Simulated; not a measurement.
**Effect of Fe → Re on Fe2B**

The reference is Fe2B (space group I4/mcm, No. 140; a = 4.983 Å, c = 4.156 Å; ferromagnetic).

It is then changed as follows: Re takes the place of Fe on all its sites; the structure is relaxed again.

All numbers come from Kohn–Sham DFT with the PBEsol functional, run with PAW and 420 eV plane waves, no spin-orbit coupling. k-mesh 13×13×13 (Γ-centred); smearing 0.05 eV (Fermi–Dirac), for the changed cell.

```csv
quantity,base,changed,shift
volume per atom,8.60 Å³,11.40 Å³,+2.80 Å³
density,7.88 g/cm³,18.60 g/cm³,+10.715 g/cm³
lattice parameter a,9.417 bohr,10.357 bohr,+0.940 bohr
c/a ratio,0.834,0.831,-0.003
space group,I4/mcm (No. 140),I4/mcm (No. 140),–
shortest interatomic distance,3.926 bohr,4.305 bohr,+0.3784 bohr
band gap,zero,zero,–
```

The magnetic state is the one reached from the starting moments; the real material's order can differ, and small cells can't hold many antiferromagnetic ones. No phonon test of stability was made. As relaxed here, Re2B is a hypothetical phase, not in the database extracts checked. Spin-polarised in the final run: base; the other runs are not.
